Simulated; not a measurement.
# LaNiO3: element substitutions

Base system: LaNiO3 (space group R-3c, No. 167; a = 5.409 Å, c = 12.943 Å (hexagonal axes); non-magnetic).

Each row replaces one element on all its sites; cell and atoms are relaxed.

The values are results of PBEsol (PAW, scalar-relativistic without spin-orbit coupling), not measurements.

```
case     shortest interatomic distance     density      space group
-------  -----------------------------  ----------  ---------------
base                           1.916 Å  7.46 g/cm³   R-3c (No. 167)
La → Cs                        1.959 Å  6.61 g/cm³  Pm-3m (No. 221)
O → Se                               ?           ?   R-3c (No. 167)
O → C                          1.952 Å  6.60 g/cm³   R-3m (No. 166)
```

Question: Complete the table.

Answer: 
- O → Se, shortest interatomic distance: 2.448 Å
- O → Se, density: 6.97 g/cm³

Stability against distortions was not tested. As relaxed here, CsNiO3, LaNiSe3 and LaNiC3 are hypothetical phases, not in the database extracts checked. Starting moments died away, wholly or in part, for the base, O → Se and O → C; another magnetic solution may exist. No Hubbard U is applied and the magnetic state is the run's own (CsNiO3 ferromagnetic; LaNiO3 non-magnetic); small cells can't hold the antiferromagnetic order that many such compounds have, so gaps and moments can be off. Spin-polarised in the final run: CsNiO3; the other runs are not. An odd electron count without spin: LaNiC3. LaNiSe3 changed shape or symmetry markedly on relaxing and may have left the parent's structure type.
